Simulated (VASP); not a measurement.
**Sr: transverse stress against strain**

Sr (fcc, Fm-3m, 54.500 Å³/atom and stress up to 0.01 GPa in the relaxed cell, cube axes along x, y and z) under an equal strain ε along x and y, with z held. PBE in VASP (plane waves, PAW), 480 eV, 12×12×12 Γ-centred mesh, Gaussian smearing 0.05 eV. Stress is positive for a compressed cell.

Here s stands for strain and y for stress zz.

```csv
strain (%),stress zz (GPa)
-1.50,0.34
-1.00,0.22
-0.50,0.11
0.00,0.00
0.50,-0.11
1.00,-0.21
1.50,-0.31
3.00,?
```

Fit y of the 7 rows that show it with a straight line. Means: s 0, y 0.006. About the means, the sum of products is -1.5150 and the sum of squares of s is 7.0000; the slope is their ratio. Least squares gives y = 0.006 - 0.2164·s. Residuals (row less fit): 0.009, -0.002, -0.004, -0.006, -0.008, 0.000, 0.009; standard error 0.008 (degrees of freedom: 5). The slope gives the elastic constant 2C12 = about 22 GPa.

Predict the withheld y at s = 3.00 from the fit, and compare with the calculation.

y = 0.006 - 0.2164 × 3.0 = -0.643 GPa. The calculation gives -0.57 GPa, 0.073 GPa above the prediction (8.0 % of the range of y in the table). The row lies outside the fitted rows, so this is an extrapolation. From the scatter of the fitted rows alone, a prediction at this place has a standard error of 0.012 GPa, so the miss is 6.1 times that.

A polynomial of degree 2 through the 12 other runs of the series gives -0.58 there, so most of the miss is curvature that the fit leaves out. In a metal these values are sensitive to mesh and smearing; energies are taken to zero smearing, stresses follow the free energy. Rows are the converged runs of the series near zero and its far end, less any whose ions stayed unrelaxed beside relaxed ones; series whose fitted rows scatter by over a few per cent of the range, as at a crossing or softening among them, aren't shown in this form. Most that stay on the fit to the last digits aren't either.
